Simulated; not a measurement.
Starting geometry of a relaxation of a model of amorphous selenium (Se$_{56}$), as a machine-learned potential (CHGNet) and a short ab initio anneal left it, thermal displacements included (the thermostat lags, so the frame can be far hotter than the set 300 K). It is a model cell: composition and starting density were chosen by hand, and all elements were melted together.

```
Se
1.0
   11.92814     0.00000     0.00000
    0.00000    11.92814     0.00000
    0.00000     0.00000    11.92814
Se
56
Cartesian
  3.90092   1.78253   9.91345
 11.21500  10.79258   3.58122
 10.03945  10.19174   8.28881
 11.28185   5.12828   3.62830
 10.60359   4.94623   7.22653
  6.55581   6.46813  10.55758
  1.13965   7.25474   6.79577
  5.67831   9.52747   5.81720
  3.31815  10.88320   3.27089
 10.37528   8.95321   1.17694
  6.62315   1.51771   3.46200
  2.31056  11.35091   1.30692
 11.02461  10.28278   6.19930
  7.72994   4.18972   3.95027
  8.89580   4.10682   9.29288
  6.13285   9.14208   0.93413
  9.73411   7.01748   3.24917
  1.30638   8.42188   3.48640
  2.08070   2.52593  11.30849
  4.31812   1.79826   5.04758
  2.81953   6.73602   3.03127
  1.83388   0.85839   8.93338
  0.60814   0.46002   4.99212
  8.91021   0.44050   1.36423
  4.09635   6.00119  10.62995
  2.79320   4.64738   4.45235
  3.89851  10.86333   8.15064
 10.50622   7.42784  11.23231
  5.97054   1.39862   6.85863
 10.95680  11.02071  11.51169
 11.60356   2.63229   0.99266
  4.05577   3.54492   2.72460
  1.07231   7.70143  10.73475
  6.14289   2.32311   1.18309
  0.28526   4.51242   8.83094
  2.75140   4.31617   0.84123
  3.16230   6.00409   6.85190
  6.06118   9.92725   8.83497
 10.23875   1.72672  11.43706
  6.85250  11.73917   0.63867
  5.90318  10.19640   3.59306
  3.89434   7.44390   8.74836
  7.47545  11.78950   9.72689
  2.12593   1.35785   3.56312
  0.34913   9.83102   9.72947
  9.95823   3.16352   3.51452
  7.92865   8.97654   5.09835
  7.74523   3.00292   6.73272
  2.01927   9.12271   5.67385
  6.84801   4.90982   8.31369
  8.81705   0.20824   7.74037
 10.84934   5.05052   0.15229
  7.90916   4.94225  11.65865
  0.92805   2.55256   7.61062
  7.50484   6.27298   5.31584
  4.71024   9.62112  11.21036
```

All values below come from PBE, scalar-relativistic without spin-orbit coupling, PAW (unnamed code default set, large-core Se) (plane waves to 420 eV). Sampling: one k-point at (1/4, 1/4, 1/4); Fermi-Dirac width 0.05 eV; no spin polarisation. The cell is held.

Cut-offs for bonds: Se-Se 2.70 Å.

Q: What does the relaxation do?

A: The energy falls by 196 meV/atom in 60 steps, and the largest force component goes from 1.24 to 0.025 eV/Å. The calculation finished and met its thresholds. Stress components of up to 1.5 GPa stay. Mean coordination at one set of cut-offs (metal atoms count anions alone where O, N, F or Cl are present): Se 1.93 to 1.96. A later run seeded with moments lost them.

Q: Which 12 atoms move most, and how (Å, apart from the cell's own change and a common shift)?

A: 
| atom | dx | dy | dz |
|---|---|---|---|
| Se40 | -1.51 | 1.91 | -1.24 |
| Se14 | -1.17 | 1.55 | 1.78 |
| Se46 | -1.64 | 1.43 | 0.95 |
| Se13 | -0.42 | -1.02 | 1.80 |
| Se55 | 0.15 | 0.87 | 1.89 |
| Se4 | -1.33 | 1.06 | 0.51 |
| Se12 | 0.51 | -1.57 | 0.31 |
| Se1 | -0.90 | -1.23 | -0.55 |
| Se20 | 1.10 | 0.96 | -0.50 |
| Se53 | 1.13 | 0.34 | 0.97 |
| Se39 | 0.57 | -0.55 | 1.14 |
| Se17 | -0.72 | 0.18 | -1.14 |
